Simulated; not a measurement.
# Pt: response to strain

The parent structure is Pt in the fcc (Cu type) structure (space group Fm-3m, No. 225; relaxed with 0.1 eV smearing).

```
CELL_PARAMETERS angstrom
      0.00000     1.98603     1.98603
      1.98603     0.00000     1.98603
      1.98603     1.98603     0.00000
ATOMIC_POSITIONS crystal
  Pt 0.00000 0.00000 0.00000
```

Cartesian axes are those of the cell as printed.

Strains are applied to the cell and any free atomic positions relax; under biaxial strain the out-of-plane vector relaxes too.

Calculations: PBE, no SOC.

Candidates:
(a) biaxial strain +0.50 %, plane normal [001], relaxed out of plane
(b) biaxial strain −1.50 %, plane normal [001], relaxed out of plane
(c) biaxial strain −3.00 %, plane normal [001], relaxed out of plane
(d) biaxial strain +1.50 %, plane normal [001], relaxed out of plane

Notes on the quantities. energy relative to the base: free energy F.

Task: Order them by energy relative to the base, lowest first.

Result: (a) biaxial strain +0.50 %, plane normal [001], relaxed out of plane (+0.5 meV/atom), (d) biaxial strain +1.50 %, plane normal [001], relaxed out of plane (+4.3 meV/atom), (b) biaxial strain −1.50 %, plane normal [001], relaxed out of plane (+5.3 meV/atom), (c) biaxial strain −3.00 %, plane normal [001], relaxed out of plane (+23 meV/atom)

Stability against distortions was not tested. The final runs are not spin-polarised.
